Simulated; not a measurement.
Base system: PtS$_{2}$ in the CdI2 type structure (space group P-3m1, No. 164; a = 3.584 Å, c = 4.656 Å; layered, stacked along the Cartesian z axis). Axes: x lies along a and z along c of the hexagonal cell.

Level of theory: PBE-D3(BJ), PAW, 420 eV (without spin-orbit coupling), earlier PAW set.

One thing is altered: the cell is scaled by 0.9899 in all directions, atoms relaxed at fixed cell.

Question: Predict the stress tensor and what it implies for the stiffness.

Answer: Stress of the strained cell less that of the base (GPa, compression positive):
```
    3.5     0.0     0.0
    0.0     3.5     0.0
    0.0     0.0     1.2
```

Then B = −ΔP/(ΔV/V₀) with ΔV/V₀ = -0.0300 gives secant stiffness values (nonlinear terms included at this strain): B (at held cell shape, above the free-shape value) ≈ 91 GPa.

As a check, the harmonic strain energy −½ V₀ Δσ:ε is 4.5 meV/atom; the computed energy rise is 4.3 meV/atom.

Whether these cells are dynamically stable was not tested. All final runs are without spin polarisation.
